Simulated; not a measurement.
**Quick settings and what they miss: FeCoSn4 (I422, 6 atoms in the cell)**

Self-consistent single point.

```xyz
6
Lattice="-3.2342 3.2342 2.7757 3.2342 -3.2342 2.7757 3.2342 3.2342 -2.7757" Properties=species:S:1:pos:R:3 pbc="T T T"
Fe     0.0000     0.0000     2.7757
Co     0.0000     0.0000     0.0000
Sn     1.0723     4.3065     1.3878
Sn     2.1619     1.0723     1.3878
Sn    -1.0723     2.1619     1.3878
Sn     4.3065    -1.0723     1.3878
```
Moments meant for the start (each program seeds them in its own way; μB, in the order of the atoms Fe Co Sn Sn Sn Sn): 4.0 3.0 0.0 0.0 0.0 0.0.

Level of theory: LDA (PW92), default PAW files made with PBE (plane waves).

Base settings: basis.ecutwfc = 420 eV; kpoints.mp_grid.grid = 5 5 5; hamiltonian.xc = lda; hamiltonian.pseudopotentials = {kind: paw} (the program's default PAW files); magnetization.spin_polarized = true; scf.occupations.method = fermi_dirac; scf.occupations.width = 0.136 eV.

Tight run (finer mesh or higher cutoff; not a proven limit): basis.ecutwfc: 420 eV → 590 eV; kpoints.mp_grid.grid: 5 5 5 → 7 7 7; scf.convergence.dr2_threshold: default (1e-07 eV) → 1e-09 eV. It gave Fermi level (on the code's own zero) 13.66 eV; pressure -9.64 GPa; largest force (vector length) 0.127 eV/Å; size of the cell's spin moment 1.24 μB.

Quick runs, as changes from the base:
- A: the base itself
- B: basis.ecutwfc: 420 eV → 295 eV; kpoints.mp_grid.grid: 5 5 5 → 4 4 4
- C: basis.ecutwfc: 420 eV → 250 eV; kpoints.mp_grid.grid: 5 5 5 → 3 3 3; hamiltonian.xc: lda → pbesol [PBEsol]

Energies are extrapolated to zero smearing width, which holds to low order in the width alone.

Dashes: energy of C, another energy zero.

† marks runs with another functional, U, potentials or spin treatment: their distance from the tight run is not a convergence error alone.

The count of work is k-points × plane waves × bands × iterations; it is no time. 

Pressures in the table are the program's without its Pulay estimate, at a fixed set of plane waves; the tight run's value above holds the estimate.

The starting cell comes from a database of computed structures (which also holds hypothetical and non-ambient phases and stackings), without a prior relaxation at this level. Its lattice was rescaled by a random factor within 2.5 % of one. Fe and Co were started parallel; in the tight run Fe ends with about 1.5 μB and Co with a small opposite moment of about -0.15 μB. Other magnetic starts are not compared here. In the base run, with a pressure of about -10 GPa the cell is away from its equilibrium volume at this level.

```tsv
run	energy less tight (meV/atom)	pressure less tight (GPa)	largest miss in a force vector (eV/Å)	size of the net moment less tight (μB/atom)	count of work / tight
A	-4.6	-0.11	0.008	0.02	0.24
B	241.0	-15.63	0.058	0.05	0.10
C†	–	-73.01	0.123	-0.03	0.037
```

Among the runs at the tight run's level, the energy misses run from 4.6 to 241.0 meV/atom.

Left out of this page: 3 runs of the series outside the window shown, repeating another row's setting, or not comparable.

Keys are those of the program.
